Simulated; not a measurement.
Y-slab (1×1) on PtSe2 (1×1), started at parallel, no shift (PtSe2 octahedral (1T); facing Y atop Se, held by symmetry; layers strained to one cell); the local minimum reached from a spacing of 2.9 Å, and another start can end elsewhere

Calculation: PBE+D3(BJ) (plane waves to 420 eV, PAW). Spin–orbit coupling is left out. Its k-point mesh 15×15×1, Fermi–Dirac width 0.05 eV. A dipole correction is on.

```
Property                                                                                                                                                                   Value
----------------------------------------------------------------------------------  --------------------------------------------------------------------------------------------
gap between facing atomic planes                                                                                                                                          2.82 Å
step of the vacuum level across the stack (top less bottom)                                                                                                             -1.48 eV
in-plane strain of Y-slab against the same thin slab relaxed alone                                                                                                        +4.6 %
interaction energy of the frozen layers                                                                                                                             -95.8 meV/Å²
interaction energy without the D3 term at this geometry                                                                                                             -64.1 meV/Å²
work functions of the lower and upper faces                                                                                                                     4.70 and 3.22 eV
estimate of the barrier from a rigid shift of the sheet's edges                     withheld, since binding this strong or this close can mix the sheet's bands with the metal's
work function of the free Y-slab face                                                                                                                                    3.23 eV
electron barrier by the Schottky–Mott rule, from the layers frozen as in the stack                                                                                      -1.01 eV
```

```yaml
crystal:
  lattice:
    - [3.70673, 0.00000, 0.00000]
    - [-1.85337, 3.21013, 0.00000]
    - [0.00000, 0.00000, 31.95000]
  atoms:
    - { symbol: Se, position: [0.66667, 0.33333, 0.28276] }
    - { symbol: Pt, position: [0.00000, 0.00000, 0.32467] }
    - { symbol: Se, position: [0.33333, 0.66667, 0.36680] }
    - { symbol: Y, position: [0.33333, 0.66667, 0.45506] }
    - { symbol: Y, position: [0.66667, 0.33333, 0.54168] }
    - { symbol: Y, position: [0.33333, 0.66667, 0.62885] }
    - { symbol: Y, position: [0.66667, 0.33333, 0.71379] }
```
